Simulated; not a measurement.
Start from InSe in the beta-GaS type structure (space group P6_3/mmc, No. 194; layered, stacked along the Cartesian z axis).

InSe is taken in the hexagonal space group P6₃/mmc (No. 194), Pearson symbol hP8. Conventional cell: a = 4.017 Å, b = 4.017 Å, c = 16.933 Å, α = 90.00°, β = 90.00°, γ = 120.00°. In on 4f is coordinated by 3 Se at 2.643 Å (trigonal pyramidal). Se on 4f is coordinated by 3 In at 2.643 Å (trigonal pyramidal). (Neighbours: up to the widest gap in distance over summed covalent radii, below 1.35, at either atom; cation-cation and far metal-metal contacts left out.)

Level of theory: r2SCAN+rVV10, PAW, cutoff 500 eV, no spin-orbit coupling.

Free-standing slabs (4 atom(s) a layer) normal to the stacking axis with 15 Å of vacuum; in-plane cell relaxed.

One change was made to it. Results:

```csv
quantity,base,after
excess energy per area of both faces (slab less bulk energy over the cell's area: twice a surface energy),–,0.25 J/m²
electron mass (in plane),–,0.16 mₑ (at Γ)
band gap,0.85 eV,1.29 eV
gap character,–,"indirect, K–Γ (89 % along) → Γ"
```

**Question.** Which change produced these results?
A) 3 layers
B) 1 layer
C) 2 layers
D) 4 layers

**Answer.** A, 3 layers. For comparison, the band gap in the other runs: 1 layer gives 2.07 eV; 2 layers gives 1.53 eV; 4 layers gives 1.16 eV.

The excess energy carries the mismatch between the slab's and the bulk's meshes. Effective masses come from finite differences of ±0.01 Å⁻¹. Stability against distortions was not tested. k-point labels follow each cell's own Brillouin zone.
